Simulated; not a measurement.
# NaNbO3 (P4/mbm, No. 127, 10 atoms in the cell; start mp-4419; a measured phase of this formula has another space group)

Computed with r²SCAN (plane waves, PAW).

Run with plane-wave cutoff 560 eV, 6×6×8 k mesh (along the axes of the cell as run), Fermi–Dirac smearing 0.01 eV, no spin polarisation, scalar-relativistic PAW data made under PBE.

Cell (relaxed at this level):

```xyz
10
Lattice="5.4782 0.0000 0.0000 0.0000 5.4782 0.0000 0.0000 0.0000 3.9608" Properties=species:S:1:pos:R:3 pbc="T T T"
Na     0.0000     2.7391     1.9804
Na     2.7391     0.0000     1.9804
Nb     2.7391     2.7391     0.0000
Nb     0.0000     0.0000     0.0000
O      4.4015     3.8158     0.0000
O      1.0767     1.6624     0.0000
O      1.6624     4.4015     0.0000
O      3.8158     1.0767     0.0000
O      0.0000     0.0000     1.9804
O      2.7391     2.7391     1.9804
```

For NaNbO3 (P4/mbm, No. 127, 10 atoms in the cell; start mp-4419; a measured phase of this formula has another space group), the band gap is 2.12 eV (on the SCF k mesh). The Γ–Γ gap comes out as 2.71 eV.

Note: the relaxation could not lower the start's symmetry, so the cell can be a saddle point above a distorted one.

Spin–orbit coupling is not included.

The result took about 2.6 core-minutes (a rough figure).

A start named mp-… is a Materials Project structure, which need not be a measured phase.

The program is an electronic-structure code.
